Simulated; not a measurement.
# fcc Yb

Calculation: r²SCAN (PAW).

Numerical settings: plane-wave cutoff 600 eV, 16×16×16 k mesh, Fermi–Dirac smearing 0.1 eV, finite displacements, force constants from a 4×4×4 q mesh, no spin polarisation, scalar-relativistic PAW data made under PBE.

Cell: relaxed at this level.

For fcc Yb, the zero-point energy comes out as 0.012 eV/atom.

Spin–orbit coupling is not included.

The program is a first-principles code.
